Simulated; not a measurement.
Parameter sweep on SrSiGe (P-6m2, 3 atoms in the cell)

```
SrSiGe
1.0
    4.27399     0.00000     0.00000
   -2.13700     3.70139     0.00000
    0.00000     0.00000     4.46856
Sr Si Ge
1 1 1
Direct
  0.66667   0.33333   0.00000
  0.33333   0.66667   0.50000
  0.00000   0.00000   0.50000
```

Base run A: PBEsol, default PAW files made with PBE run with an electronic-structure code, self-consistent single point.

Its settings: kpoints.mp_grid.grid = 7 7 6; hamiltonian.xc = pbesol; hamiltonian.pseudopotentials = {kind: paw} (the program's default PAW files); scf.occupations.method = cold; scf.occupations.width = 0.272 eV.

The starting cell comes from a database of computed structures (which also holds hypothetical and non-ambient phases and stackings), without a prior relaxation at this level. Its lattice was rescaled by a random factor within 2.5 % of one. The program's pressure includes its estimate of the finite-basis (Pulay) stress.

ΔF is the free energy per atom less that of run A. All runs keep the 7 7 6 k-mesh, which was not converged for each smearing, so the differences also hold k-mesh error, above all for narrow smearing and tetrahedra.

Run A gave: pressure (GPa) -0.16; TS (meV/atom) -2.0.

Runs:
- B: scf.occupations.method, scf.occupations.width = gaussian, 0.2 eV
- C: scf.occupations.method, scf.occupations.width = gaussian, 0.3 eV
- D: scf.occupations.method, scf.occupations.width = fermi_dirac, 0.1 eV
- E: scf.occupations.method, scf.occupations.width = fermi_dirac, 0.2 eV
- F: scf.occupations.method, scf.occupations.width = methfessel_paxton, 0.05 eV
- G: scf.occupations.method, scf.occupations.width = methfessel_paxton, 0.2 eV
- H: scf.occupations.method, scf.occupations.width = cold, 0.1 eV
- I: scf.occupations.method, scf.occupations.width = cold, 0.2 eV
- J: scf.occupations.method, scf.occupations.width = tetrahedron, default

### Question
What does run C change against A?

### Answer
The free energy falls by 10.1 meV/atom and the pressure moves little (-0.16 to -0.20 GPa).

### Question
What does run J change against A?

### Answer
The free energy goes up by 3.1 meV/atom and the pressure goes from -0.16 to -0.56 GPa. Much of this is error of the coarse k-mesh: on a dense mesh, tetrahedra and narrow smearing (run F) would nearly agree.

```
run  ΔF (meV/atom)  pressure (GPa)  TS (meV/atom)
---  -------------  --------------  -------------
A             0.00           -0.16           -2.0
B             -4.7           -0.25            8.4
C            -10.1           -0.20           19.7
D             -7.5           -0.23           14.4
E            -30.2           -0.09           62.1
F             0.59           -0.31            0.6
G            -0.51           -0.30           -0.1
H            -0.15           -0.29            1.3
I            -0.44           -0.25           -0.8
J              3.1           -0.56            0.0
```

Keys are those of the program.
